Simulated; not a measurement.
Functionals compared on the clean (0001) surface of WC-type WN (2x2 cell, cut with top plane W), in the program (plane waves, PAW). The structure was relaxed with PBE; the other rows are single points on it. Cutoff 420 eV.

Slab: 28 atoms, 8.6 Å thick at the start (thin: gaps and levels are the slab's own); k 6x6x1, smearing 0.1 eV, dipole-corrected; 12 atoms held, the rest relaxed; held to the start's symmetry, so lower structures may exist; no spin, no spin-orbit, no U. These notes are the PBE run's.

```
functional  work function of the top face (eV)   rough cost of the single point
----------  ----------------------------------  -------------------------------
PBE                                       5.18                                –
RPBE                                      5.03  around 100 core-seconds (rough)
```

The program is a code for electronic structure.
